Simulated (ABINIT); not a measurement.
Short convergence ladders for SnS2 (P-3m1, 3 atoms in the cell)

```
SnS2
1.0
    1.81587    -3.14519     0.00000
    1.81587     3.14519     0.00000
    0.00000     0.00000     5.87050
Sn S
1 2
Direct
  0.00000   0.00000   0.00000
  0.33333   0.66667   0.25000
  0.66667   0.33333   0.75000
```

Base method: PBE, PAW (JTH v2.0 PBE PAW) (plane waves; ABINIT).

Base settings: pseudos = [Sn.GGA_PBE-JTH.xml, S.GGA_PBE-JTH.xml]; ecut = 21 Ha; pawecutdg = 42 Ha; pawxcdev = 0; ixc = 11; occopt = 3; tsmear = 0.05 eV; ngkpt = 4 4 2; nshiftk = 1; shiftk = 0 0 0.

The count of work is k-points × plane waves × bands × iterations; it is no time. Core times come from one kind of shared machine, to one figure; runs under 30 s give none.

**The force threshold of a relaxation**

On SnS2 (P3m1, 3 atoms in the cell): one atom moved by 0.15 angstrom.

In this ladder: ionmov = 2; ntime = 40.

The mesh stays at the base's, so the ladder's end is converged at best in this setting alone.

Only quantities that move along the ladder and can be compared are tabulated; the gap is left out on so coarse a mesh.

| tolmxf | free energy less the last step's (meV/atom) | largest force left (eV/Å) | relaxation steps | core time / last (rough) |
|---|---|---|---|---|
| 0.00389 Ha/bohr | 0.26 | 0.1271 | 3 | 0.5 |
| 0.00194 Ha/bohr | 0.15 | 0.0811 | 4 | 0.5 |
| 0.000972 Ha/bohr | 0.02 | 0.0374 | 6 | 0.9 |
| 0.000583 Ha/bohr | 0.00 | 0.0163 | 7 | 0.7 |
| 0.000389 Ha/bohr | 0.00 | 0.0163 | 7 | 0.6 |
| 0.000194 Ha/bohr | 0.00 | 0.0023 | 8 | 1.0 |
| 9.72e-05 Ha/bohr | 0.00 | 0.0023 | 8 | 0.9 |
| 3.89e-05 Ha/bohr | 0.00 | 0.0002 | 9 | 1 |
| 1.94e-05 Ha/bohr | 0.00 | 0.0002 | 9 | 1 |

Coarsest tolmxf that holds the free energy within 0.1 meV/atom of the last step, with all finer ones: 0.000972 Ha/bohr; the step before is off by 0.15 meV/atom.

Coarsest tolmxf that holds the largest force left within 0.005 eV/Å of the last step, with all finer ones: 0.000194 Ha/bohr; the step before is off by 0.016 eV/Å.

**The size of the supercell around a displaced atom**

On SnS2 (P-3m1, 6 atoms in the cell), and larger cells.

Steps: 2 x 1 x 1 supercell, one Sn atom moved by 0.02 angstrom along z; 2 x 2 x 1 supercell, one Sn atom moved by 0.02 angstrom along z; and so on, with the mesh thinned in proportion.

Only quantities that move along the ladder and can be compared are tabulated.

```csv
atoms,largest change of a force by the displacement (eV/Å),count of work / last,core time / last (rough)
6,0.2738,0.35,0.1
12,0.2203,0.30,0.3
24,0.2006,1.0,1
```

Smallest size that holds the largest change of a force by the displacement within 0.005 eV/Å: not settled: the last two steps still differ by 0.020 eV/Å, over half the tolerance, so the ladder does not show it.

On the base run: the starting cell has typed, rounded lattice constants, without a prior relaxation at this level. Its lattice was rescaled by up to half a per cent. In the base run, with a pressure of about 5 GPa the cell is away from its equilibrium volume at this level.
